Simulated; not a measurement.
F on the 1x1 (110) surface of CoAl (cut with top plane Al + Co), one in a 1x1 cell, energies for each (11.5 Å²). Energies are against ½ F2(g), without zero-point or thermal terms; each row is named by its start.

Method: PBE (plane waves to 420 eV, PAW).

Model: slab of 4 Al and 4 Co atoms, 6.2 Å thick at the start under the adsorbate (thin: gaps and levels are the slab's own), 10x8x1 mesh, Fermi-Dirac 0.1 eV, dipole correction, 4 atoms held, the rest relaxed; each run with such symmetry as its start has; no spin (magnetic order not tried), no spin-orbit, no U, no dispersion correction.

A negative adsorption energy means that the adsorbate is more stable on the surface than in its reference. Heights count from the host atoms within 0.3 Å of the top one.

```csv
starting site,E_ads (eV),height (Å),nearest host atom (Å),bonded to,Δ work function (eV),lateral drift (Å)
top Al,-3.18,1.68,Al 1.68,Al,3.16,0.0
top Co,-2.56,1.78,Co 1.81,Co,2.63,0.0
hollow Al-Co-Co,-3.35,1.52,Al 1.74,Al,1.52,0.5
hollow Al-Al-Co,-3.56,1.23,Al 2.00,Al + Co,0.28,0.3
```
